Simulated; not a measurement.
## CsPbBr3, response to strain

Base system: CsPbBr₃ in the cubic perovskite structure (space group Pm-3m, No. 221; a = 5.872 Å). Axes: x, y, z lie along the cube axes.

Strains are applied to the cell and any free atomic positions relax; under biaxial strain the out-of-plane vector relaxes too.

All numbers come from plane-wave PAW DFT at the PBEsol level (unnamed code 420 eV), no SOC.

Notes on the quantities. pressure: mean of the normal stresses, compression positive.

| change | out-of-plane strain | band gap | pressure |
|---|---|---|---|
| base | – | 1.43 eV | 0.00 GPa |
| biaxial strain +0.60 %, plane normal [001], relaxed out of plane | -0.15 % | 1.46 eV | -0.22 GPa |
| biaxial strain +1.20 %, plane normal [001], relaxed out of plane | -0.29 % | 1.48 eV | -0.42 GPa |
| biaxial strain +1.80 %, plane normal [001], relaxed out of plane | -0.43 % | 1.50 eV | -0.60 GPa |
| biaxial strain +2.40 %, plane normal [001], relaxed out of plane | -0.57 % | 1.52 eV | -0.77 GPa |
| biaxial strain +3.00 %, plane normal [001], relaxed out of plane | -0.71 % | 1.54 eV | -0.93 GPa |

Spin-orbit coupling, missing from the scalar runs, can matter with Pb. No phonon test of stability was made. Many cubic perovskites are stable only at high temperature; tilts and polar distortions were not tested. This is not the structure that CsPbBr3 has at room temperature and ambient pressure.
